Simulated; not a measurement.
Pressure series in BC5

Consider BC5 (space group I-4m2, No. 119; a cell from a computed database, its experimental status unchecked).

```
BC5
1.0
   -1.24953     1.24953     5.68494
    1.24953    -1.24953     5.68494
    1.24953     1.24953    -5.68494
B C
1 5
Direct
  0.75000   0.25000   0.50000
  0.84402   0.84402   0.00000
  0.15598   0.15598   0.00000
  0.50000   0.50000   0.00000
  0.42006   0.92006   0.50000
  0.07994   0.57994   0.50000
```

Cell and atoms are relaxed at each pressure.

Computed with PBEsol, PAW, 420 eV (without spin-orbit coupling).

| pressure (GPa) | volume per atom (Å³/atom) |
|---|---|
| -2 | 5.948 |
| -1 | 5.933 |
| 0 | 5.917 |
| 0.3 | 5.913 |
| 0.7 | 5.907 |
| 3 | 5.873 |
| 5 | 5.844 |
| 7.5 | ? |
| 10 | 5.774 |

Fit the third-order Birch–Murnaghan form P(V) = (3B₀/2)[(V₀/V)^(7/3) − (V₀/V)^(5/3)]·[1 + (3/4)(B₀′ − 4)((V₀/V)^(2/3) − 1)] (squares taken in P) to the rows shown and predict the withheld row.

Least squares on the printed values gives V₀ = 5.917 Å³/atom, B₀ = 392 GPa, B₀′ = 3.2; this predicts 5.809 Å³/atom, and the run gives 5.809 Å³/atom, in agreement.

Load acts through the strain it causes; cell and atoms are relaxed under it. Stability against distortions was not tested. No other phases were tried under pressure. All final runs are without spin polarisation. An odd electron count without spin: BC5.
